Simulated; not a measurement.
Take ZnO in the wurtzite structure (space group P6_3mc, No. 186; a = 3.2795 Å, c = 5.2937 Å) as the base. Axes: x lies along a and z along c of the hexagonal cell.

All numbers come from DFT with PBE, PAW potentials and a 420 eV plane-wave cutoff, scalar-relativistic without spin-orbit coupling.

Base values:

| Property | Result |
|---|---|
| Band gap | 0.74 eV |

Now apply this change: the cell is compressed by 2.40 % along x with no lateral relaxation; the atoms relax in the strained cell.

### Question
How does this affect the energy relative to the base?

### Answer
The energy rises by 4.2 meV/atom.

### Question
How does this affect the band gap?

### Answer
The band gap shrinks by 0.01 eV (0.74 eV → 0.73 eV).

### Question
What happens to the stress?

### Answer
The stress (xx, yy, zz, yz, xz, xy; compression positive) comes out as (4.64, 2.73, 2.36, 0.00, 0.00, 0.00) GPa.

No phonon test of stability was made.
